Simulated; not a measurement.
Σ41 (338) [1-10] symmetric tilt, annealed from start 2, in Al (fcc)

Prepared with Mendelev's EAM (Al_mm.eam.fs) run with LAMMPS: 40 ps at 600 K, cooling over 40 ps and minimisation with the cell free along the normal, at the potential's lattice parameter; then scaled to the PBE one. Geometry as solved with PBE, support functions at accuracy medium on the grid of 420 eV (unnamed code).

```xyz
672
Lattice="25.88 0.00 0.00 0.00 17.15 0.00 0.00 0.00 25.57" Properties=species:S:1:pos:R:3 pbc="T T T"
Al     2.64     1.55    26.40
Al     7.37     0.13     1.11
Al     4.81     0.12     2.24
Al     2.19     0.12     3.30
Al     9.98     2.98     2.36
Al     7.19     1.55     3.44
Al     4.38     1.55     4.57
Al     1.76     1.55     5.77
Al    14.49     0.12    26.06
Al    12.23     1.55     1.56
Al     9.28     0.12     4.85
Al     6.52     0.12     5.74
Al     3.90     0.12     6.99
Al     1.34     0.12     8.26
Al    19.06     1.55    26.37
Al    16.37     1.55     2.24
Al    13.95     2.98     3.28
Al    11.73     1.55     4.54
Al     8.69     1.55     7.04
Al     6.07     1.55     8.11
Al     3.49     1.55     9.43
Al     0.98     1.55    10.76
Al    23.77     0.12    26.35
Al    21.19     0.12     2.16
Al    18.62     0.12     3.33
Al    16.20     0.13     4.80
Al    13.67     0.12     6.07
Al    11.12     0.12     7.21
Al     8.31     0.12     9.29
Al     5.71     0.12    10.46
Al     3.18     0.12    11.88
Al     0.62     0.12    13.28
Al     0.03     1.55     2.15
Al    23.35     1.55     3.32
Al    20.79     1.55     4.63
Al    18.32     1.55     5.96
Al    15.80     1.55     7.29
Al    13.23     1.55     8.56
Al    10.69     1.55     9.77
Al     8.00     1.55    11.58
Al     5.46     1.55    12.82
Al    25.48     0.12     4.60
Al    22.94     0.12     5.85
Al    20.45     0.12     7.18
Al    17.93     0.12     8.50
Al    15.39     0.13     9.77
Al    12.84     0.12    11.08
Al    10.31     0.12    12.30
Al     7.75     0.12    13.89
Al    25.08     1.55     7.09
Al    22.57     1.55     8.39
Al    20.08     1.55     9.71
Al    17.56     1.55    11.04
Al    15.01     1.55    12.22
Al    12.48     1.55    13.61
Al    24.71     0.12     9.60
Al    22.22     0.12    10.96
Al    19.74     0.12    12.20
Al    17.22     0.12    13.57
Al    24.36     1.55    12.15
Al    21.93     1.55    13.58
Al     2.64     4.41    26.40
Al     7.37     2.98     1.11
Al     4.81     2.98     2.24
Al     2.19     2.98     3.31
Al     9.98     5.84     2.36
Al     7.19     4.41     3.44
Al     4.38     4.41     4.57
Al     1.76     4.41     5.77
Al    14.49     2.98    26.06
Al    12.23     4.41     1.56
Al     9.27     2.98     4.85
Al     6.52     2.98     5.74
Al     3.90     2.98     6.99
Al     1.34     2.98     8.26
Al    19.06     4.41    26.37
Al    16.37     4.41     2.24
Al    13.95     5.84     3.28
Al    11.73     4.41     4.54
Al     8.69     4.41     7.04
Al     6.07     4.41     8.11
Al     3.49     4.41     9.43
Al     0.98     4.41    10.76
Al    23.77     2.98    26.35
Al    21.19     2.98     2.16
Al    18.62     2.98     3.33
Al    16.20     2.98     4.80
Al    13.67     2.98     6.07
Al    11.12     2.98     7.21
Al     8.31     2.98     9.29
Al     5.71     2.98    10.46
Al     3.18     2.98    11.88
Al     0.62     2.98    13.28
Al     0.03     4.41     2.15
Al    23.35     4.41     3.32
Al    20.79     4.41     4.63
Al    18.32     4.41     5.96
Al    15.80     4.41     7.29
Al    13.23     4.41     8.56
Al    10.69     4.41     9.77
Al     8.00     4.41    11.58
Al     5.46     4.41    12.82
Al    25.48     2.98     4.60
Al    22.94     2.98     5.85
Al    20.45     2.98     7.18
Al    17.93     2.98     8.50
Al    15.39     2.98     9.77
Al    12.84     2.98    11.08
Al    10.31     2.98    12.30
Al     7.75     2.98    13.89
Al    25.08     4.41     7.09
Al    22.57     4.41     8.39
Al    20.08     4.41     9.71
Al    17.56     4.41    11.03
Al    15.01     4.41    12.22
Al    12.48     4.41    13.61
Al    24.71     2.98     9.60
Al    22.22     2.98    10.96
Al    19.74     2.98    12.20
Al    17.22     2.98    13.57
Al    24.36     4.41    12.15
Al    21.93     4.41    13.58
Al     2.64     7.27    26.39
Al     7.37     5.84     1.11
Al     4.81     5.84     2.24
Al     2.19     5.84     3.30
Al     9.98     8.70     2.36
Al     7.19     7.27     3.44
Al     4.38     7.27     4.57
Al     1.76     7.27     5.77
Al    14.49     5.84    26.06
Al    12.23     7.27     1.56
Al     9.28     5.84     4.85
Al     6.52     5.84     5.74
Al     3.90     5.84     6.99
Al     1.34     5.84     8.26
Al    19.06     7.27    26.37
Al    16.37     7.27     2.24
Al    13.95     8.69     3.28
Al    11.73     7.27     4.54
Al     8.69     7.27     7.04
Al     6.07     7.27     8.11
Al     3.49     7.27     9.43
Al     0.98     7.27    10.76
Al    23.77     5.84    26.35
Al    21.19     5.84     2.16
Al    18.62     5.84     3.33
Al    16.20     5.84     4.80
Al    13.67     5.84     6.07
Al    11.12     5.84     7.21
Al     8.31     5.84     9.29
Al     5.71     5.84    10.46
Al     3.18     5.84    11.88
Al     0.62     5.84    13.28
Al     0.03     7.27     2.15
Al    23.35     7.27     3.32
Al    20.79     7.27     4.63
Al    18.32     7.27     5.96
Al    15.80     7.27     7.29
Al    13.23     7.27     8.56
Al    10.69     7.27     9.77
Al     8.00     7.27    11.58
Al     5.46     7.27    12.82
Al    25.48     5.84     4.60
Al    22.94     5.84     5.85
Al    20.45     5.84     7.18
Al    17.93     5.84     8.50
Al    15.39     5.84     9.77
Al    12.84     5.84    11.08
Al    10.31     5.84    12.30
Al     7.75     5.84    13.89
Al    25.08     7.27     7.09
Al    22.57     7.27     8.39
Al    20.08     7.27     9.71
Al    17.56     7.27    11.04
Al    15.01     7.27    12.22
Al    12.48     7.27    13.61
Al    24.71     5.84     9.60
Al    22.22     5.84    10.96
Al    19.74     5.84    12.20
Al    17.22     5.84    13.57
Al    24.36     7.27    12.15
Al    21.93     7.26    13.58
Al     2.64    10.13    26.39
Al     7.37     8.70     1.11
Al     4.81     8.69     2.24
Al     2.19     8.70     3.30
Al     9.97    11.55     2.36
Al     7.19    10.13     3.44
Al     4.38    10.13     4.57
Al     1.76    10.13     5.77
Al    14.49     8.70    26.06
Al    12.24    10.12     1.56
Al     9.28     8.70     4.85
Al     6.52     8.70     5.74
Al     3.90     8.70     6.99
Al     1.34     8.70     8.26
Al    19.06    10.12    26.37
Al    16.37    10.13     2.24
Al    13.95    11.55     3.28
Al    11.73    10.13     4.54
Al     8.69    10.13     7.04
Al     6.07    10.13     8.11
Al     3.49    10.13     9.43
Al     0.98    10.13    10.76
Al    23.77     8.70    26.35
Al    21.19     8.70     2.16
Al    18.62     8.70     3.33
Al    16.20     8.70     4.80
Al    13.67     8.70     6.07
Al    11.12     8.70     7.21
Al     8.31     8.70     9.29
Al     5.71     8.70    10.46
Al     3.18     8.70    11.88
Al     0.62     8.70    13.28
Al     0.03    10.13     2.15
Al    23.35    10.13     3.32
Al    20.79    10.13     4.63
Al    18.32    10.13     5.96
Al    15.80    10.13     7.29
Al    13.23    10.13     8.56
Al    10.69    10.13     9.77
Al     8.00    10.13    11.58
Al     5.46    10.13    12.82
Al    25.48     8.70     4.60
Al    22.94     8.70     5.85
Al    20.45     8.70     7.18
Al    17.93     8.70     8.50
Al    15.39     8.70     9.77
Al    12.84     8.70    11.08
Al    10.31     8.70    12.30
Al     7.75     8.70    13.89
Al    25.08    10.13     7.09
Al    22.57    10.13     8.39
Al    20.08    10.13     9.71
Al    17.56    10.13    11.03
Al    15.01    10.13    12.22
Al    12.48    10.13    13.61
Al    24.71     8.70     9.60
Al    22.22     8.70    10.96
Al    19.74     8.70    12.20
Al    17.22     8.70    13.57
Al    24.36    10.13    12.15
Al    21.93    10.12    13.58
Al     2.64    12.98    26.39
Al     7.37    11.56     1.11
Al     4.81    11.55     2.24
Al     2.19    11.55     3.30
Al     9.97    14.41     2.36
Al     7.19    12.98     3.44
Al     4.38    12.98     4.58
Al     1.76    12.98     5.77
Al    14.49    11.55    26.06
Al    12.23    12.98     1.56
Al     9.28    11.55     4.85
Al     6.52    11.55     5.74
Al     3.90    11.55     6.99
Al     1.34    11.56     8.26
Al    19.06    12.98    26.36
Al    16.37    12.98     2.24
Al    13.95    14.41     3.28
Al    11.73    12.98     4.54
Al     8.69    12.98     7.04
Al     6.07    12.98     8.11
Al     3.49    12.98     9.43
Al     0.98    12.98    10.76
Al    23.77    11.55    26.36
Al    21.19    11.55     2.16
Al    18.62    11.55     3.33
Al    16.20    11.55     4.80
Al    13.67    11.55     6.07
Al    11.12    11.55     7.21
Al     8.31    11.55     9.29
Al     5.72    11.55    10.46
Al     3.18    11.55    11.88
Al     0.62    11.56    13.28
Al     0.03    12.98     2.15
Al    23.35    12.98     3.32
Al    20.79    12.98     4.63
Al    18.32    12.98     5.96
Al    15.80    12.98     7.29
Al    13.23    12.98     8.56
Al    10.69    12.98     9.77
Al     8.00    12.98    11.58
Al     5.46    12.98    12.82
Al    25.48    11.55     4.60
Al    22.94    11.56     5.85
Al    20.45    11.55     7.18
Al    17.93    11.55     8.50
Al    15.39    11.56     9.77
Al    12.84    11.56    11.08
Al    10.31    11.55    12.30
Al     7.75    11.55    13.89
Al    25.08    12.98     7.09
Al    22.57    12.98     8.39
Al    20.08    12.98     9.71
Al    17.56    12.98    11.04
Al    15.01    12.99    12.22
Al    12.48    12.98    13.61
Al    24.71    11.55     9.60
Al    22.22    11.55    10.96
Al    19.74    11.56    12.20
Al    17.22    11.55    13.57
Al    24.36    12.98    12.15
Al    21.93    12.98    13.58
Al     2.64    15.84    26.39
Al     7.37    14.41     1.11
Al     4.81    14.41     2.24
Al     2.19    14.41     3.30
Al     9.97     0.12     2.36
Al     7.19    15.84     3.44
Al     4.38    15.84     4.58
Al     1.76    15.84     5.77
Al    14.49    14.41    26.06
Al    12.23    15.84     1.56
Al     9.28    14.41     4.85
Al     6.52    14.41     5.74
Al     3.90    14.41     6.99
Al     1.34    14.41     8.26
Al    19.06    15.84    26.37
Al    16.37    15.84     2.24
Al    13.95     0.12     3.28
Al    11.73    15.84     4.53
Al     8.69    15.84     7.04
Al     6.07    15.84     8.11
Al     3.49    15.84     9.43
Al     0.98    15.84    10.76
Al    23.77    14.41    26.35
Al    21.19    14.41     2.16
Al    18.62    14.41     3.33
Al    16.20    14.41     4.80
Al    13.67    14.41     6.07
Al    11.12    14.41     7.21
Al     8.31    14.41     9.29
Al     5.71    14.41    10.46
Al     3.18    14.41    11.88
Al     0.62    14.41    13.28
Al     0.03    15.84     2.15
Al    23.35    15.84     3.32
Al    20.79    15.84     4.63
Al    18.32    15.84     5.96
Al    15.80    15.84     7.29
Al    13.23    15.84     8.56
Al    10.69    15.84     9.77
Al     8.00    15.84    11.58
Al     5.46    15.84    12.82
Al    25.48    14.41     4.60
Al    22.94    14.41     5.85
Al    20.45    14.41     7.18
Al    17.93    14.41     8.50
Al    15.39    14.41     9.77
Al    12.84    14.41    11.08
Al    10.31    14.41    12.30
Al     7.75    14.41    13.89
Al    25.08    15.84     7.09
Al    22.57    15.84     8.39
Al    20.08    15.84     9.71
Al    17.56    15.84    11.03
Al    15.01    15.84    12.22
Al    12.48    15.84    13.61
Al    24.71    14.41     9.60
Al    22.22    14.41    10.96
Al    19.74    14.41    12.20
Al    17.22    14.41    13.57
Al    24.36    15.84    12.15
Al    21.93    15.84    13.58
Al     4.80     0.13    25.08
Al     2.28     0.13    23.86
Al     9.66     1.55    25.60
Al     7.12     1.55    24.36
Al     4.43     1.56    22.55
Al     1.88     1.55    21.34
Al    11.94     0.12    24.66
Al     9.40     0.12    23.24
Al     6.81     0.13    22.08
Al     4.00     0.12    20.00
Al     1.45     0.12    18.85
Al    16.64     1.55    24.93
Al    14.14     1.55    23.54
Al    11.62     1.55    22.21
Al     9.05     1.55    20.89
Al     6.43     1.55    19.83
Al     3.39     1.55    17.32
Al     1.17     0.12    16.06
Al    21.26     0.12    24.98
Al    18.77     0.12    23.74
Al    16.29     0.12    22.38
Al    13.78     0.12    21.04
Al    11.21     0.12    19.77
Al     8.60     0.12    18.53
Al     5.84     0.12    17.63
Al     2.88     1.55    14.34
Al     0.10     1.56    25.00
Al    23.43     1.55    23.82
Al    20.91     1.55    22.49
Al    18.42     1.55    21.18
Al    15.91     1.55    19.87
Al    13.35     1.55    18.55
Al    10.74     1.55    17.36
Al     7.93     1.55    16.22
Al     5.14     2.98    15.14
Al    25.60     0.12    22.56
Al    23.06     0.12    21.29
Al    20.55     0.12    19.96
Al    18.05     0.12    18.63
Al    15.51     0.12    17.38
Al    12.92     0.12    16.09
Al    10.30     2.98    15.02
Al    25.20     1.55    20.07
Al    22.68     1.55    18.74
Al    20.21     1.55    17.41
Al    17.65     1.55    16.10
Al    15.08     1.55    14.93
Al    24.80     0.12    17.58
Al    22.37     0.12    16.11
Al    19.80     0.12    14.94
Al    24.63     1.55    15.02
Al     4.80     2.98    25.08
Al     2.28     2.98    23.86
Al     9.66     4.41    25.60
Al     7.12     4.41    24.36
Al     4.43     4.41    22.55
Al     1.88     4.41    21.34
Al    11.94     2.98    24.66
Al     9.40     2.98    23.24
Al     6.81     2.98    22.08
Al     4.00     2.98    20.00
Al     1.45     2.98    18.85
Al    16.64     4.41    24.93
Al    14.14     4.41    23.54
Al    11.62     4.41    22.21
Al     9.05     4.41    20.89
Al     6.43     4.41    19.83
Al     3.39     4.41    17.32
Al     1.17     2.98    16.06
Al    21.26     2.98    24.98
Al    18.77     2.98    23.75
Al    16.29     2.98    22.38
Al    13.78     2.98    21.04
Al    11.21     2.98    19.77
Al     8.60     2.98    18.53
Al     5.84     2.98    17.63
Al     2.88     4.41    14.34
Al     0.10     4.41    25.00
Al    23.43     4.41    23.82
Al    20.91     4.41    22.49
Al    18.42     4.41    21.18
Al    15.91     4.41    19.87
Al    13.35     4.41    18.55
Al    10.74     4.41    17.36
Al     7.93     4.41    16.22
Al     5.14     5.84    15.14
Al    25.60     2.98    22.55
Al    23.06     2.98    21.28
Al    20.55     2.98    19.96
Al    18.05     2.98    18.63
Al    15.51     2.98    17.38
Al    12.92     2.98    16.09
Al    10.30     5.84    15.02
Al    25.20     4.41    20.07
Al    22.68     4.41    18.74
Al    20.21     4.41    17.41
Al    17.65     4.41    16.11
Al    15.08     4.41    14.93
Al    24.80     2.98    17.58
Al    22.37     2.98    16.11
Al    19.80     2.98    14.94
Al    24.63     4.41    15.03
Al     4.80     5.84    25.08
Al     2.28     5.84    23.86
Al     9.66     7.27    25.60
Al     7.12     7.27    24.36
Al     4.43     7.27    22.55
Al     1.88     7.27    21.34
Al    11.94     5.84    24.67
Al     9.40     5.84    23.24
Al     6.81     5.84    22.08
Al     4.00     5.84    20.00
Al     1.45     5.84    18.86
Al    16.64     7.27    24.93
Al    14.14     7.27    23.55
Al    11.62     7.27    22.21
Al     9.05     7.27    20.89
Al     6.43     7.27    19.82
Al     3.39     7.27    17.32
Al     1.17     5.84    16.06
Al    21.26     5.84    24.98
Al    18.77     5.84    23.74
Al    16.29     5.84    22.38
Al    13.78     5.84    21.04
Al    11.21     5.84    19.77
Al     8.60     5.84    18.53
Al     5.84     5.84    17.63
Al     2.88     7.27    14.34
Al     0.10     7.27    25.00
Al    23.43     7.27    23.82
Al    20.91     7.27    22.49
Al    18.42     7.27    21.18
Al    15.91     7.27    19.87
Al    13.35     7.27    18.55
Al    10.74     7.27    17.36
Al     7.93     7.27    16.22
Al     5.14     8.70    15.14
Al    25.60     5.84    22.55
Al    23.06     5.84    21.29
Al    20.55     5.84    19.96
Al    18.05     5.84    18.63
Al    15.51     5.84    17.38
Al    12.92     5.84    16.09
Al    10.30     8.70    15.02
Al    25.20     7.27    20.07
Al    22.68     7.27    18.74
Al    20.21     7.27    17.41
Al    17.65     7.27    16.10
Al    15.08     7.27    14.93
Al    24.80     5.84    17.58
Al    22.37     5.84    16.11
Al    19.80     5.84    14.94
Al    24.62     7.27    15.03
Al     4.80     8.70    25.08
Al     2.28     8.70    23.86
Al     9.66    10.13    25.60
Al     7.12    10.13    24.36
Al     4.43    10.13    22.55
Al     1.88    10.13    21.34
Al    11.94     8.70    24.67
Al     9.40     8.70    23.24
Al     6.81     8.70    22.08
Al     4.00     8.70    20.00
Al     1.45     8.70    18.86
Al    16.64    10.13    24.93
Al    14.14    10.12    23.54
Al    11.62    10.13    22.21
Al     9.05    10.13    20.89
Al     6.43    10.13    19.83
Al     3.39    10.13    17.32
Al     1.17     8.70    16.06
Al    21.26     8.70    24.98
Al    18.77     8.70    23.74
Al    16.29     8.70    22.38
Al    13.78     8.70    21.04
Al    11.21     8.70    19.77
Al     8.60     8.70    18.53
Al     5.84     8.70    17.63
Al     2.88    10.13    14.34
Al     0.10    10.13    25.00
Al    23.43    10.13    23.82
Al    20.91    10.13    22.49
Al    18.42    10.13    21.18
Al    15.91    10.13    19.87
Al    13.35    10.12    18.55
Al    10.74    10.13    17.36
Al     7.93    10.13    16.22
Al     5.14    11.55    15.14
Al    25.60     8.70    22.56
Al    23.06     8.70    21.29
Al    20.55     8.70    19.96
Al    18.05     8.70    18.63
Al    15.51     8.70    17.38
Al    12.92     8.70    16.09
Al    10.31    11.55    15.02
Al    25.20    10.13    20.07
Al    22.68    10.13    18.74
Al    20.21    10.13    17.41
Al    17.65    10.12    16.10
Al    15.08    10.12    14.93
Al    24.80     8.70    17.58
Al    22.37     8.70    16.11
Al    19.80     8.69    14.95
Al    24.63    10.12    15.03
Al     4.80    11.56    25.08
Al     2.28    11.56    23.86
Al     9.66    12.98    25.60
Al     7.12    12.98    24.36
Al     4.43    12.99    22.55
Al     1.88    12.98    21.34
Al    11.94    11.55    24.67
Al     9.40    11.55    23.24
Al     6.81    11.56    22.08
Al     4.00    11.56    20.00
Al     1.45    11.56    18.85
Al    16.64    12.98    24.93
Al    14.14    12.98    23.54
Al    11.62    12.98    22.21
Al     9.05    12.98    20.89
Al     6.43    12.98    19.83
Al     3.39    12.98    17.32
Al     1.17    11.56    16.06
Al    21.26    11.56    24.98
Al    18.77    11.55    23.74
Al    16.29    11.55    22.38
Al    13.78    11.55    21.04
Al    11.21    11.55    19.77
Al     8.60    11.55    18.53
Al     5.84    11.56    17.63
Al     2.88    12.98    14.34
Al     0.10    12.98    25.00
Al    23.43    12.98    23.82
Al    20.91    12.98    22.49
Al    18.42    12.98    21.18
Al    15.91    12.98    19.87
Al    13.35    12.98    18.55
Al    10.74    12.98    17.36
Al     7.93    12.98    16.22
Al     5.14    14.41    15.14
Al    25.60    11.56    22.56
Al    23.06    11.56    21.29
Al    20.55    11.55    19.96
Al    18.05    11.55    18.63
Al    15.51    11.55    17.38
Al    12.92    11.55    16.09
Al    10.31    14.41    15.02
Al    25.20    12.98    20.07
Al    22.68    12.98    18.74
Al    20.21    12.98    17.41
Al    17.65    12.98    16.10
Al    15.08    12.98    14.93
Al    24.80    11.56    17.58
Al    22.37    11.55    16.11
Al    19.80    11.55    14.94
Al    24.62    12.98    15.03
Al     4.80    14.42    25.08
Al     2.28    14.41    23.86
Al     9.66    15.84    25.60
Al     7.12    15.84    24.36
Al     4.43    15.84    22.55
Al     1.88    15.84    21.34
Al    11.94    14.41    24.67
Al     9.40    14.41    23.24
Al     6.81    14.41    22.08
Al     4.00    14.41    20.00
Al     1.45    14.41    18.85
Al    16.64    15.84    24.93
Al    14.14    15.84    23.54
Al    11.62    15.84    22.21
Al     9.05    15.84    20.89
Al     6.43    15.84    19.83
Al     3.39    15.84    17.32
Al     1.17    14.41    16.06
Al    21.26    14.41    24.98
Al    18.77    14.41    23.75
Al    16.29    14.41    22.38
Al    13.78    14.41    21.04
Al    11.21    14.41    19.77
Al     8.60    14.41    18.53
Al     5.84    14.41    17.63
Al     2.88    15.84    14.34
Al     0.10    15.84    25.00
Al    23.43    15.84    23.82
Al    20.91    15.84    22.49
Al    18.42    15.84    21.18
Al    15.91    15.84    19.87
Al    13.35    15.84    18.55
Al    10.74    15.84    17.36
Al     7.93    15.84    16.22
Al     5.14     0.12    15.14
Al    25.60    14.41    22.56
Al    23.06    14.41    21.29
Al    20.55    14.41    19.96
Al    18.05    14.41    18.63
Al    15.51    14.41    17.38
Al    12.92    14.41    16.09
Al    10.30     0.12    15.02
Al    25.20    15.84    20.07
Al    22.68    15.84    18.74
Al    20.21    15.84    17.41
Al    17.65    15.84    16.10
Al    15.09    15.84    14.93
Al    24.80    14.41    17.58
Al    22.37    14.41    16.11
Al    19.80    14.41    14.95
Al    24.63    15.84    15.03
```
